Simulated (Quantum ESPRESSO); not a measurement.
**A self-consistent single point of GeS (Pnma, 8 atoms in the cell) with Quantum ESPRESSO**

Level of theory: LDA (PZ), PSlibrary PAW (LDA) pseudopotentials (plane waves; Quantum ESPRESSO 7.5).

The input file:

```fortran
&CONTROL
  calculation = 'scf',
  outdir = './out',
  pseudo_dir = './',
  tprnfor = .true.,
  tstress = .true.,
/
&SYSTEM
  ibrav = 8,
  celldm(1) = 20.5865781359,
  celldm(2) = 0.334219788822,
  celldm(3) = 0.419556160907,
  nat = 8,
  ntyp = 2,
  ecutwfc = 45,
  ecutrho = 270,
  occupations = 'smearing',
  smearing = 'gaussian',
  degauss = 0.000734986,
/
&ELECTRONS
  conv_thr = 1e-10,
  mixing_beta = 0.3,
/
ATOMIC_SPECIES
Ge    72.6300  Ge.pz-n-kjpaw_psl.1.0.0.UPF
S     32.0600  S.pz-n-kjpaw_psl.1.0.0.UPF
ATOMIC_POSITIONS {crystal}
Ge    0.8722500000    0.2500000000    0.3668900000
Ge    0.1277500000    0.7500000000    0.6331100000
Ge    0.6277500000    0.7500000000    0.8668900000
Ge    0.3722500000    0.2500000000    0.1331100000
S     0.6548300000    0.2500000000    0.5147900000
S     0.3451700000    0.7500000000    0.4852100000
S     0.8451700000    0.7500000000    0.0147900000
S     0.1548300000    0.2500000000    0.9852100000
K_POINTS {automatic}
2 5 3  0 0 0
```

Output (repeated stretches shortened):

```
     file S.pz-n-kjpaw_psl.1.0.0.UPF: wavefunction(s)  3S 3P renormalized
     G-vector sticks info
     --------------------
     sticks:   dense  smooth     PW     G-vecs:    dense   smooth      PW
     Sum        3025    2031    577                91669    49903    7647

     bravais-lattice index     =            8
     lattice parameter (alat)  =      20.5866  a.u.
     unit-cell volume          =    1223.4177 (a.u.)^3
     number of atoms/cell      =            8
     number of atomic types    =            2
     number of electrons       =        40.00
     number of Kohn-Sham states=           24
     kinetic-energy cutoff     =      45.0000  Ry
     charge density cutoff     =     270.0000  Ry
     scf convergence threshold =      1.0E-10
     mixing beta               =       0.3000
     number of iterations used =            8  plain     mixing
     Exchange-correlation= SLA  PZ   NOGX NOGC
                           (   1   1   0   0   0   0   0)

     crystal axes: (cart. coord. in units of alat)
               a(1) = (   1.000000   0.000000   0.000000 )
               a(2) = (   0.000000   0.334220   0.000000 )
               a(3) = (   0.000000   0.000000   0.419556 )

     reciprocal axes: (cart. coord. in units 2 pi/alat)
               b(1) = (  1.000000  0.000000  0.000000 )
               b(2) = (  0.000000  2.992043  0.000000 )
               b(3) = (  0.000000  0.000000  2.383471 )

     ./Ge.pz-n-kjpaw_psl.1.0.0.UPF
     Pseudo is Projector augmented-wave + core cor, Zval =  4.0
     Shape of augmentation charge: PSQ
     Using radial grid of 1207 points,  4 beta functions with:
     Q(r) pseudized with 0 coefficients

     ./S.pz-n-kjpaw_psl.1.0.0.UPF
     Pseudo is Projector augmented-wave + core cor, Zval =  6.0
     Shape of augmentation charge: PSQ
     Using radial grid of 1151 points,  6 beta functions with:
     Q(r) pseudized with 0 coefficients

     atomic species   valence    mass     pseudopotential
     Ge                4.00    72.63000     Ge( 1.00)
     S                 6.00    32.06000     S ( 1.00)

      8 Sym. Ops., with inversion, found ( 6 have fractional translation)

   Cartesian axes

     site n.     atom                  positions (alat units)
         1        Ge     tau(   1) = (   0.8722500   0.0835549   0.1539310  )
         2        Ge     tau(   2) = (   0.1277500   0.2506648   0.2656252  )
         3        Ge     tau(   3) = (   0.6277500   0.2506648   0.3637090  )
         4        Ge     tau(   4) = (   0.3722500   0.0835549   0.0558471  )
         5        S      tau(   5) = (   0.6548300   0.0835549   0.2159833  )
         6        S      tau(   6) = (   0.3451700   0.2506648   0.2035728  )
         7        S      tau(   7) = (   0.8451700   0.2506648   0.0062052  )
         8        S      tau(   8) = (   0.1548300   0.0835549   0.4133509  )

     number of k points=    12  Gaussian smearing, width (Ry)=  0.0007
                       cart. coord. in units 2pi/alat
        k(    1) = (   0.0000000   0.0000000   0.0000000), wk =   0.0666667
        k(    2) = (   0.0000000   0.0000000   0.7944904), wk =   0.1333333
        k(    3) = (   0.0000000   0.5984086   0.0000000), wk =   0.1333333
   [... 9 lines left out ...]

     Dense  grid:    91669 G-vectors     FFT dimensions: ( 108,  36,  48)

     Smooth grid:    49903 G-vectors     FFT dimensions: (  90,  30,  40)

     Initial potential from superposition of free atoms

     starting charge      39.9974, renormalised to      40.0000

     Self-consistent Calculation

     iteration #  1     ecut=    45.00 Ry     beta= 0.30
     Davidson diagonalization with overlap
     ethr =  1.00E-02,  avg # of iterations =  2.7

     Threshold (ethr) on eigenvalues was too large:
     Diagonalizing with lowered threshold

     Davidson diagonalization with overlap
     ethr =  6.11E-04,  avg # of iterations =  2.0

     total energy              =    -888.05863715 Ry
     estimated scf accuracy    <       0.23300874 Ry

     iteration #  2     ecut=    45.00 Ry     beta= 0.30
     Davidson diagonalization with overlap
     ethr =  5.83E-04,  avg # of iterations =  2.0

     total energy              =    -888.08240580 Ry
     estimated scf accuracy    <       0.03021572 Ry

     iteration #  3     ecut=    45.00 Ry     beta= 0.30
     Davidson diagonalization with overlap
     ethr =  7.55E-05,  avg # of iterations =  2.9

     total energy              =    -888.08285286 Ry
     estimated scf accuracy    <       0.00895524 Ry

   [... 8 blocks of this kind left out ...]

     iteration # 12     ecut=    45.00 Ry     beta= 0.30
     Davidson diagonalization with overlap
     ethr =  8.08E-12,  avg # of iterations =  2.1

     total energy              =    -888.08368725 Ry
     estimated scf accuracy    <          1.5E-10 Ry

     iteration # 13     ecut=    45.00 Ry     beta= 0.30
     Davidson diagonalization with overlap
     ethr =  3.84E-13,  avg # of iterations =  3.2

     End of self-consistent calculation

          k = 0.0000 0.0000 0.0000 (  6227 PWs)   bands (ev):

    -9.5155  -9.2700  -7.9974  -7.6060  -3.4338  -3.0089  -0.8804  -0.3679
    -0.3609   0.7738   0.8064   1.3787   1.6081   1.8446   2.7582   2.8192
     3.1530   3.8964   3.9043   4.8098   5.9140   6.9694   7.2439   7.4687

          k = 0.0000 0.0000 0.7945 (  6248 PWs)   bands (ev):

    -9.0787  -8.8574  -8.2484  -8.0012  -3.8354  -3.0080  -2.7193  -1.9050
     0.3726   1.7394   2.0178   2.2160   2.3899   2.5411   2.6906   2.8986
     2.9312   4.0924   4.2098   4.4682   6.2197   6.7076   6.7219   7.0448

   [... 10 blocks of this kind left out ...]

     the Fermi energy is     5.3980 ev

!    total energy              =    -888.08368725 Ry
     estimated scf accuracy    <          4.8E-11 Ry
     smearing contrib. (-TS)   =      -0.00000000 Ry
     internal energy E=F+TS    =    -888.08368725 Ry

     The total energy is F=E-TS. E is the sum of the following terms:
     one-electron contribution =       9.56730982 Ry
     hartree contribution      =      15.08336432 Ry
     xc contribution           =     -46.32973911 Ry
     ewald contribution        =    -104.50893259 Ry
     one-center paw contrib.   =    -761.89568969 Ry

     convergence has been achieved in  13 iterations

     Forces acting on atoms (cartesian axes, Ry/au):

     atom    1 type  1   force =    -0.00391705    0.00000000   -0.00233832
     atom    2 type  1   force =     0.00391705    0.00000000    0.00233832
     atom    3 type  1   force =     0.00391705    0.00000000   -0.00233832
     atom    4 type  1   force =    -0.00391705    0.00000000    0.00233832
     atom    5 type  2   force =     0.00258374    0.00000000    0.00130864
     atom    6 type  2   force =    -0.00258374    0.00000000   -0.00130864
     atom    7 type  2   force =    -0.00258374    0.00000000    0.00130864
     atom    8 type  2   force =     0.00258374   -0.00000000   -0.00130864

     Total force =     0.010807     Total SCF correction =     0.000010

          total   stress  (Ry/bohr**3)                   (kbar)     P=      -42.43
  -0.00028482   0.00000000   0.00000000          -41.90        0.00        0.00
   0.00000000  -0.00027452   0.00000000            0.00      -40.38        0.00
   0.00000000   0.00000000  -0.00030604            0.00        0.00      -45.02

   JOB DONE.
```

The run converged in 13 iterations.

The starting cell comes from a database of computed structures (which also holds hypothetical and non-ambient phases and stackings), without a prior relaxation at this level. Its lattice was rescaled by a random factor within 2.5 % of one. With a pressure of about -4 GPa the cell is away from its equilibrium volume at this level.

Cost on one core of a shared machine: roughly 70 s.
